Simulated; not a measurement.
Crystal: SnS$_{2}$ (P-3m1, CdI2 type, 3 atoms a cell, 22.6 Å³ an atom); both levels run on this one cell.

Complex bands along the normal of (001) by the program (plane waves, PAW, no spin-orbit coupling). r2SCAN gives a gap of 1.56 eV and a slowest mid-gap decay of 0.154 1/Å.

Q: What does PBE give on the same cell, and what does that do to the current through 2 nm?

A: Gap 1.25 eV, κ = 0.132 1/Å. The mid-gap transmission through 2 nm changes by exp(2 × 20 × (0.154 − 0.132)) = a factor of 2.4 against r2SCAN.

The program is an electronic-structure code.
